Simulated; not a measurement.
Carrier doping in SiSe2

Start from SiSe2 (space group Ibam, No. 72; a = 6.615 Å, b = 11.269 Å, c = 5.933 Å; made of chains).

Carriers are added at fixed cell with a uniform background; the Fermi–Dirac width is that of 300 K.

The values are results of PBE/PAW, spin-orbit coupling left out, not measurements.

Notes on the quantities. Fermi level from band edge: Fermi level relative to the doped band's edge (positive inside the band; to 0.05 eV). Gap character: the band edges are the extreme levels among the sampled path and mesh points, so small shifts along a line can come from the sampling. F₀ is equivalent to Σ₀, k = (0.273, -0.273, -0.273) lies on the line Σ₀–Γ, and k = (0.455, 0.455, -0.455) on the line G₀–X, up to symmetry.

```tsv
variant	Fermi level from band edge	gap character	largest internal atomic displacement
undoped	–	indirect, Σ₀–Γ (12 % along) → G₀–X (25 % along)	–
electrons 2.0×10^21 cm⁻³	+0.20 eV	–	0.031 Å
electrons 3.0×10^21 cm⁻³	+0.30 eV	–	(withheld)
electrons 5.0×10^21 cm⁻³	+0.40 eV	indirect, F₀ → k = (0.455, 0.455, -0.455) in the run's primitive reciprocal basis	0.083 Å
electrons 7.0×10^21 cm⁻³	+0.55 eV	(withheld)	0.121 Å
holes 2.0×10^21 cm⁻³	+0.15 eV	indirect, k = (0.273, -0.273, -0.273) in the run's primitive reciprocal basis → G₀–X (25 % along)	0.011 Å
holes 3.0×10^21 cm⁻³	+0.20 eV	indirect, k = (0.273, -0.273, -0.273) in the run's primitive reciprocal basis → G₀–X (25 % along)	–
holes 5.0×10^21 cm⁻³	+0.35 eV	indirect, k = (0.273, -0.273, -0.273) in the run's primitive reciprocal basis → G₀–X (25 % along)	–
holes 7.0×10^21 cm⁻³	+0.45 eV	indirect, k = (0.273, -0.273, -0.273) in the run's primitive reciprocal basis → G₀–X (50 % along)	(withheld)
```

Question: What belongs in the blanks?

Answer: 
- electrons 3.0×10^21 cm⁻³, largest internal atomic displacement: 0.049 Å
- electrons 7.0×10^21 cm⁻³, gap character: indirect, F₀ → X
- holes 7.0×10^21 cm⁻³, largest internal atomic displacement: 0.016 Å

Carriers are added with a uniform compensating background; total energy and stress of such cells depend on the potential's zero and are not compared; many-body gap narrowing is missing at this level. No phonon test of stability was made. No dispersion term is included, though the crystal is made of layers, chains or molecules, so its spacings can come out too wide.
